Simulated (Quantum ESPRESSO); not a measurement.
**The plane-wave cutoff tested on SrHI (P4mm, 6 atoms in the cell)**

```
SrHI
1.0
    4.30244     0.00000     0.00000
    0.00000     4.30244     0.00000
    0.00000     0.00000     9.12510
Sr H I
2 2 2
Direct
  0.00000   0.50000   0.15016
  0.50000   0.00000   0.85532
  0.50000   0.50000   0.00000
  0.00000   0.00000   0.00000
  0.00000   0.50000   0.68477
  0.50000   0.00000   0.31523
```

Base method: PBEsol, PseudoDojo standard norm-conserving (PBESOL) pseudopotentials (plane waves; Quantum ESPRESSO).

Base settings: ecutwfc = 75 Ry; occupations = fixed; potentials = {Sr: Sr.upf, H: H.upf, I: I.upf}; K_POINTS = automatic 2 2 1 0 0 0; nbnd = 22; conv_thr = 1e-11 Ry; mixing_beta = 0.4.

The count of work is k-points × plane waves × bands × iterations; it is no time. Core times come from one kind of shared machine, to one figure; runs under 30 s give none.

**The cutoff for other potential files**

Level: DFT, PBEsol, plane waves, GBRV 1.5 ultrasoft (PBESOL) pseudopotentials.

In this ladder: pseudopotentials = {Sr: sr_pbesol_v1.uspp.F.UPF, H: h_pbesol_v1.4.uspp.F.UPF, I: i_pbesol_v1.uspp.F.UPF}. Moved along: ecutrho, at five times ecutwfc.

The second cell is the first with its lattice scaled by 0.98.

The mesh stays at the base's, so the ladder's end is converged at best in this setting alone.

Only quantities that move along the ladder and can be compared are tabulated; the gap is left out on so coarse a mesh.

| ecutwfc | free energy less the last step's (meV/atom) | energy of the compressed cell less the first (meV/atom) | pressure (GPa) | largest difference of a force vector from the last step's (eV/Å) | count of work / last | core time / last (rough) |
|---|---|---|---|---|---|---|
| 18 Ry | 59.00 | -0.83 | -2.64 | 0.015 | 0.11 | – |
| 22 Ry | 8.20 | 1.15 | -1.02 | 0.002 | 0.15 | – |
| 28 Ry | 2.71 | 1.06 | -0.76 | 0.001 | 0.19 | – |
| 34 Ry | 1.32 | 1.10 | -0.77 | 0.000 | 0.28 | – |
| 40 Ry | 0.41 | 1.10 | -0.75 | 0.000 | 0.33 | 0.4 |
| 60 Ry | 0.08 | 1.08 | -0.74 | 0.000 | 0.65 | 0.6 |
| 80 Ry | 0.00 | 1.08 | -0.74 | 0.000 | 1.0 | 1 |

Coarsest ecutwfc that holds the energy of the compressed cell less the first within 0.2 meV/atom of the last step, with all finer ones: 22 Ry, at 0.15 of the last step's count of work; the step before is off by 1.9 meV/atom.

Coarsest ecutwfc that holds the pressure within 0.1 GPa of the last step, with all finer ones: 28 Ry, at 0.19 of the last step's count of work; the step before is off by 0.28 GPa.

Coarsest ecutwfc that holds the free energy within 2 meV/atom of the last step, with all finer ones: 34 Ry, at 0.28 of the last step's count of work; the step before is off by 2.7 meV/atom.

The energy difference between the two cells stays within 1 meV/atom of the last step's from 22 Ry on, the total only from 40 Ry on: much of the error is common to both cells and cancels.

At the lowest cutoff the pressure lies 1.9 GPa under the last step's, the usual sign of Pulay stress in an incomplete plane-wave basis.

On the base run: the starting cell comes from a database of computed structures (which also holds hypothetical and non-ambient phases and stackings), without a prior relaxation at this level. Its lattice was rescaled by up to half a per cent. One atom was moved a little off its site on purpose. The mesh is very coarse (it stands for a supercell whose shortest vector is 9 Å): a converged loop gives no converged values here.
